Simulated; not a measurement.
# What uniaxial strain ε_zz = +2.01 % does to SnTe

The reference is SnTe in the rock salt structure (space group Fm-3m, No. 225; a = 6.371 Å). Axes: x, y, z lie along the cube axes.

One thing is altered: uniaxial strain ε_zz = +2.01 %, all other strain components held at zero, atoms relaxed at fixed cell.

Computed with DFT with r2SCAN, PAW potentials and a 500 eV plane-wave cutoff, scalar-relativistic without spin-orbit coupling, earlier PAW set. Γ-centred 13×13×13 mesh, Fermi–Dirac width 0.05 eV.

- Volume per atom: 32.98 Å³ (base 32.33 Å³)
- Shortest interatomic distance: 3.186 Å (base 3.186 Å)
- Energy relative to the base (free energy F): +4.7 meV/atom
- Pressure (mean of the normal stresses, compression positive): -0.79 GPa (base 0.00 GPa)
- Band gap: 0.16 eV (base 0.13 eV)
- Gap character: direct at N, which is the L point of the cubic cell (base: direct at L)
- Stress (xx, yy, zz, yz, xz, xy; compression positive): (-0.07, -0.07, -2.23, 0.00, 0.00, 0.00) GPa

Spin-orbit coupling, missing from these runs, can change the size of the gap and the order of the band edges. Whether these cells are dynamically stable was not tested. SnTe is a narrow-gap semiconductor in reality too, but the size of so small a gap depends strongly on the functional. Labels are those of the standard path for the cell's own space group.
